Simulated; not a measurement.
The reference is HfO2 in the fluorite structure (space group Fm-3m, No. 225; a = 5.098 Å). Axes: x, y, z lie along the cube axes.

Calculations: plane-wave PAW DFT at the PBE level (unnamed code 420 eV), no SOC.

Strains are applied to the cell and any free atomic positions relax; under biaxial strain the out-of-plane vector relaxes too.

One change was made to it. Results:

```csv
quantity,base,after
energy relative to the base (free energy F),0 meV/atom,+0.5 meV/atom
shortest interatomic distance,2.207 Å,2.211 Å
```

Q: Name the change that was made.
(A) uniaxial strain ε_zz = +3.12 %
(B) biaxial strain +0.34 %, plane normal [001], relaxed out of plane
(C) isotropic strain +4.12 %
(D) tensor shear ε_yz = −1.15 %

A: B, biaxial strain +0.34 %, plane normal [001], relaxed out of plane. For comparison, the shortest interatomic distance in the other runs: isotropic strain +4.12 % gives 2.298 Å; uniaxial strain ε_zz = +3.12 % gives 2.231 Å; tensor shear ε_yz = −1.15 % gives 2.195 Å.

Whether these cells are dynamically stable was not tested. This is not the structure that HfO2 has at room temperature and ambient pressure.
